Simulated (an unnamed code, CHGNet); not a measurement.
For Hf₂Si (I4/mcm, No. 140, 6 atoms in the cell; start mp-9938), the machine-learned potential CHGNet 0.3.0 (trained on PBE and PBE+U data) gives:

| Item | Value |
|---|---|
| lattice constant a | 6.443 Å |
| c axis length | 5.443 Å |
| enthalpy of formation | -0.715 eV/atom |

Problem. What does r²SCAN (plane waves, PAW; the unnamed code) give for the same quantities?

Solution. 
- lattice constant a: 6.559 Å (goes up by 1.8 %)
- lattice parameter c: 5.168 Å (decreases by 5.1 %)
- formation enthalpy: -0.791 eV/atom (moves by -0.076 eV/atom)

Changes are worked out from the printed values.

Unless a cell is named, each level is at its own relaxed cell (CHGNet 0.3.0 18.83, r²SCAN 18.53 Å³/atom).

Levels without +SOC leave out spin–orbit coupling, which shifts energies and cells of such heavy elements.

Caveats: the energies of CHGNet 0.3.0 can hold anion corrections fitted to measured formation enthalpies (CHGNet 0.3.0); the relaxation could not lower the start's symmetry, so the cell can be a saddle point above a distorted one (CHGNet 0.3.0, r²SCAN). The unnamed code's density-functional and Hartree–Fock values are scalar-relativistic unless marked +SOC, with PAW data made under PBE.

A start named mp-… is a Materials Project structure, which need not be a measured phase.
